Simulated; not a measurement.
## AlN: biaxial strain +2.50 %, plane normal [001], relaxed out of plane

Start from AlN in the zinc blende structure (space group F-43m, No. 216; a = 4.378 Å). Axes: x, y, z lie along the cube axes.

It is then changed as follows: biaxial strain +2.50 %, plane normal [001], relaxed out of plane (Cartesian); in-plane vectors clamped, the third vector and the atoms free.

The values are results of PBEsol, PAW, 420 eV (no SOC), not measurements. Settings: 13×13×13 k-points, 0.05 eV Fermi–Dirac smearing.

Volume per atom: 10.69 Å³ (base 10.49 Å³)
Space group: I-4m2 (No. 119) (base F-43m (No. 216))
Shortest interatomic distance: 3.608 bohr (base 3.582 bohr)
Energy relative to the base (free energy F): +10 meV/atom
Pressure (mean of the normal stresses, compression positive): -4.00 GPa (base -0.01 GPa)
Band gap: 2.91 eV (base 3.19 eV)
Gap character: indirect, Γ → M
Smallest direct gap: 3.74 eV (base 4.06 eV)
Electron mass: 0.47 mₑ along k, 0.34 mₑ across (at X) (base 0.52 mₑ along k, 0.32 mₑ across (at X))
Hole mass: 0.36 mₑ out of plane, 1.4 mₑ in plane (at Γ)
Valence-band top at Γ (three highest levels, from the VBM): 0.00, -0.20, -0.20 eV
Out-of-plane strain: -2.95 %
Ratio −ε⊥/ε∥: 1.18

Final structure (turned so that z lies along the plane normal):

```
CELL_PARAMETERS angstrom
      3.17291     0.00000     0.00000
      0.00000     3.17291     0.00000
      1.58646    -1.58646     2.12440
ATOMIC_POSITIONS crystal
  Al 0.00000 0.00000 0.00000
  N  0.75000 0.75000 0.50000
```

Effective masses come from finite differences of ±0.01 Å⁻¹. Along k means along the line from Γ to the band edge. No phonon test of stability was made. This is not the structure that AlN has at room temperature and ambient pressure. k-point labels follow each cell's own Brillouin zone.
